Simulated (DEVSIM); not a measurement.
Structure: Schottky contact on n-type In0.49Ga0.51P, at 350 K.

| layer (left to right) | material | thickness (μm) | Nd (cm⁻³) | τn (s) | τp (s) |
|---|---|---|---|---|---|
| 1 | In0.49Ga0.51P | 7.90 | 1.5e15 | 9.2e-8 | 9.2e-8 |

Left contact: Schottky, work function 5.13 eV, emission velocity 2.7e6 cm/s. Right contact: ohmic. Voltage is applied to the left contact. Recombination: SRH at mid-gap, radiative. Mobility is constant in doping. Where it depends on doping, it is μmin + (μ − μmin)/(1 + (N/Nref)^α).

This is a model device: material constants are rounded textbook-type values typed into the input, and sizes, dopings and lifetimes were drawn at random. Values at 300 K; Nc and Nv go as T^1.5, mobilities as T to minus their exponent, the gap by Varshni's rule with the affinity fixed. The table also holds parameters that only a changed run uses.

```tsv
parameter	In0.49Ga0.51P
gap (eV)	1.89
affinity (eV)	4
permittivity	11.8
Nc (cm⁻³)	9e17
Nv (cm⁻³)	1.3e19
μn (cm²/Vs)	1500
μp (cm²/Vs)	80
μn,min	400
μp,min	15
Nref,n	2e16
Nref,p	1.5e17
αn	0.7
αp	0.8
T exponent of μn	1.66
T exponent of μp	2
B (cm³/s)	1e-10
Cn (cm⁶/s)	3e-30
Cp (cm⁶/s)	3e-30
Varshni α (eV/K)	0.0005
Varshni β (K)	250
```

Simulated with DEVSIM: 1D drift-diffusion, Boltzmann statistics, complete ionisation; no tunnelling, impact ionisation, image-force lowering or self-heating. Metal contacts follow the ideal Schottky-Mott rule: no Fermi-level pinning, no interface dipoles.

Base results: dark forward voltage at 1 A/cm² (V) 0.746; largest field in the device at zero bias (V/cm) 20000; dark forward voltage at 100 A/cm² (V) 1.171; potential step across the device at zero bias (V) 0.930.

Task: What follows from this one change: doping Nd of layer 1 1.5e+15 → 4.5e+14 cm^-3?

Result: dark forward voltage at 1 A/cm² 0.746 → 0.761 V; largest field in the device at zero bias 20000 → 11000 V/cm; dark forward voltage at 100 A/cm² 1.171 → 1.830 V; potential step across the device at zero bias 0.930 → 0.894 V.

Task: What follows from this one change: thickness of layer 1 7.9 → 2.8 μm?

Result: dark forward voltage at 1 A/cm² little changed (0.744 V); largest field in the device at zero bias little changed (20000 V/cm); dark forward voltage at 100 A/cm² 1.171 → 0.989 V; potential step across the device at zero bias little changed (0.930 V).

Task: What follows from this one change: doping-dependent mobility in place of the constant one?

Result: dark forward voltage at 1 A/cm² little changed (0.747 V); largest field in the device at zero bias little changed (20000 V/cm); dark forward voltage at 100 A/cm² 1.171 → 1.200 V; potential step across the device at zero bias little changed (0.930 V).
